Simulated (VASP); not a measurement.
Ir: shear stress against shear

Ir (fcc, Fm-3m, 14.515 Å³/atom and stress up to 0.14 GPa in the relaxed cell, cube axes along x, y and z) under an engineering shear γ in the xy plane. PBE in VASP (plane waves, PAW), 480 eV, 20×20×20 Γ-centred mesh, Methfessel-Paxton smearing 0.10 eV. Stress is positive for a compressed cell.

Here s stands for strain and y for shear stress.

| strain (%) | shear stress (GPa) |
|---|---|
| 0.00 | 0.00 |
| 0.50 | -1.40 |
| 1.00 | -2.79 |
| 1.50 | -4.18 |
| 3.00 | ? |

**Question.** Fit y against s with a straight line, and predict the withheld value at s = 3.00.

**Answer.** Means: s 0.75000, y -2.092. About the means, the sum of products is -3.4825 and the sum of squares of s is 1.2500; the slope is their ratio. Least squares gives y = -0.003 - 2.7860·s. Residuals (row less fit): 0.003, -0.004, -0.001, 0.002; standard error 0.004 (degrees of freedom: 2). The slope gives the elastic constant C44 = about 280 GPa. At the withheld row, y = -0.003 - 2.7860 × 3.0 = -8.361 GPa. The calculation gives -8.29 GPa, 0.071 GPa above the prediction (0.9 % of the range of y in the table). The row lies outside the fitted rows, so this is an extrapolation. The scatter of the fitted rows lies at the last printed digit.

A polynomial of degree 3 through the 6 other runs of the series gives -8.29 there, so most of the miss is curvature that the fit leaves out. In a metal these values are sensitive to mesh and smearing; energies are taken to zero smearing, stresses follow the free energy. The runs aren't spin-polarised. Spin-orbit coupling is left out, which can shift these values for the heavy elements here. Rows are the converged runs of the series near zero and its far end; series whose fitted rows scatter by over a few per cent of the range, as at a crossing or softening among them, aren't shown in this form, nor equations of state whose B0' disagrees with the runs' pressures. Most that stay on the fit to the last digits aren't either.
